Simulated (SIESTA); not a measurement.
Input and output of a self-consistent single point for Mg3Sb2 (P-3m1, 5 atoms in the cell) (SIESTA).

Method of the run: GGA PBE, numerical atomic orbitals DZP, PseudoDojo PBE standard norm-conserving potentials (rewritten from UPF to PSML) run with SIESTA.

The change in words: lattice scaled by 0.98. Reference geometry:
```yaml
crystal:
  lattice:
    - [4.50256, 0.00000, 0.00000]
    - [-2.25128, 3.89933, 0.00000]
    - [0.00000, 0.00000, 7.13391]
  atoms:
    - { symbol: Mg, position: [0.00000, 0.00000, 0.00000] }
    - { symbol: Mg, position: [0.33333, 0.66667, 0.36662] }
    - { symbol: Mg, position: [0.66667, 0.33333, 0.63338] }
    - { symbol: Sb, position: [0.33333, 0.66667, 0.77187] }
    - { symbol: Sb, position: [0.66667, 0.33333, 0.22813] }
```

Reference input (self-consistent single point, DFT, GGA PBE, numerical atomic orbitals DZP, PseudoDojo PBE standard norm-conserving potentials (rewritten from UPF to PSML)): XC.functional = GGA; XC.authors = PBE; potentials = PseudoDojo PBE standard; PAO.BasisSize = DZP; PAO.EnergyShift = 0.01 Ry; MeshCutoff = 400 Ry; kgrid.MonkhorstPack = 7 7 4; OccupationFunction = FD; ElectronicTemperature = 50 meV; MaxSCFIterations = 150; SCF.Mixer.Method = Pulay; SCF.Mixer.Weight = 0.2. This run's input differs from it in these lines:

```diff
@@ -12,5 +12,5 @@
 %block LatticeVectors
-     8.508605260    0.000000000    0.000000000
-    -4.254302630    7.368667659    0.000000000
-     0.000000000    0.000000000   13.481126649
+     8.338433532    0.000000000    0.000000000
+    -4.169215821    7.221293588    0.000000000
+     0.000000000    0.000000000   13.211504305
 %endblock LatticeVectors
@@ -19,6 +19,6 @@
      0.000000000    0.000000000    0.000000000  1
-    -0.000002251    2.599555300    2.615432251  1
-     2.251282251    1.299775700    4.518472749  1
-    -0.000002251    2.599555300    5.506447252  2
-     2.251282251    1.299775700    1.627457748  2
+    -0.000001873    2.547563940    2.563123643  1
+     2.206256873    1.273780060    4.428103357  1
+    -0.000001873    2.547563940    5.396318384  2
+     2.206256873    1.273780060    1.594908616  2
 %endblock AtomicCoordinatesAndAtomicSpecies
```

The program printed (abridged):

```
        iscf     Eharris(eV)        E_KS(eV)     FreeEng(eV)     dDmax    Ef(eV) dHmax(eV)
   scf:    1    -9784.452510    -9793.438916    -9793.438936  1.699175 -3.031062  4.993271
   scf:    2    -9793.805822    -9793.634344    -9793.634416  0.022748 -3.007028  4.002828
   scf:    3    -9793.933325    -9793.803571    -9793.804357  0.038431 -2.989181  1.180074
   scf:    4    -9793.825862    -9793.817300    -9793.818579  0.014716 -3.011171  0.270980
   scf:    5    -9793.821393    -9793.819902    -9793.820941  0.008219 -3.032181  0.015341
   [... 2 lines left out ...]
   scf:    8    -9793.819951    -9793.819948    -9793.820983  0.000073 -3.034563  0.001741
   scf:    9    -9793.819945    -9793.819947    -9793.820983  0.000040 -3.034546  0.000116
   scf:   10    -9793.819947    -9793.819947    -9793.820983  0.000010 -3.034546  0.000009
   scf:   11    -9793.819947    -9793.819947    -9793.820983  0.000000 -3.034545  0.000002
SCF Convergence by DM+H criterion
max |DM_out - DM_in|         :     0.0000004604
max |H_out - H_in|      (eV) :     0.0000018157
SCF cycle converged after 11 iterations

Using DM_out to compute the final energy and forces

siesta: E_KS(eV) =            -9793.8199

siesta: E_KS - E_eggbox =     -9793.8199

siesta: Atomic forces (eV/Ang):
     1    0.000000    0.000000    0.000000
     2   -0.000058    0.000031   -0.087001
     3    0.000058   -0.000031    0.087001
     4   -0.000049    0.000026    0.779358
     5    0.000049   -0.000026   -0.779358
   Tot   -0.000000   -0.000000   -0.000000
   Max    0.779358
   Res    0.286349    sqrt( Sum f_i^2 / 3N )
   Max    0.779358    constrained

Stress tensor Voigt[x,y,z,yz,xz,xy] (kbar):      -95.18      -94.82      -90.55       -0.00        0.00        0.31
   [... lines left out ...]
siesta: FreeEng =     -9793.820983
siesta: Cell volume =        117.884076 Ang**3
siesta:          93.51879209         79.36037030  kBar
   [... lines left out ...]
              2.005   2.007   2.005   2.007   2.005   0.036   0.053   0.061

              0.053   0.036

mulliken: Qtot =       60.000

Mulliken Atomic Populations:
Atom #   charge [q] valence [e]  Species
     1     0.233443    9.766557  Mg
     2     0.706295    9.293705  Mg
     3     0.706295    9.293705  Mg
     4    -0.823017   15.823017  Sb
     5    -0.823017   15.823017  Sb
 Total    -0.000000
```

The run converged in 11 iterations. Against the reference run the free energy rises by 64.6 meV/atom, the pressure goes from 4.86 to 9.35 GPa, the largest force goes from 0.588 to 0.779 eV/Å and the gap on the mesh goes from 0.186 to 0.239 eV.

The starting cell comes from a database of computed structures (which also holds hypothetical and non-ambient phases and stackings), without a prior relaxation at this level. Its lattice was rescaled by a random factor within 2.5 % of one. For this run, on top of that: lattice scaled by 0.98. Spin-orbit coupling is off. Values carry the incompleteness of an atom-centred basis. With a pressure of about 9 GPa the cell is away from its equilibrium volume at this level.

Cost on one core of a shared machine: roughly 40 s.
